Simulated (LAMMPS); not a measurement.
Molecular dynamics of a symmetric tilt boundary about [1-10] in Ag (fcc), boundary plane (332).

All values are model results, not measurements: classical MD, pair style eam, the elements' _u3.eam files (universal-3 set of Foiles, Baskes and Daw) (LAMMPS).

Σ11, energy 0.51 J/m² at 0 K; heated in steps, 60 ps sampled at each, free outer surfaces; steps at which the grains lost their order are left out.

| T (K) | disordered width (Å) | disordered share in the grains |
|---|---|---|
| 618 | 0.1 | 0.00 |
| 864 | 0.5 | 0.00 |
| 988 | … | 0.00 |
| 1112 | … | 0.00 |

Task: What belongs in the gaps?

Result: 
- 1112, disordered width (Å): 5.5
- 988, disordered width (Å): 1.3
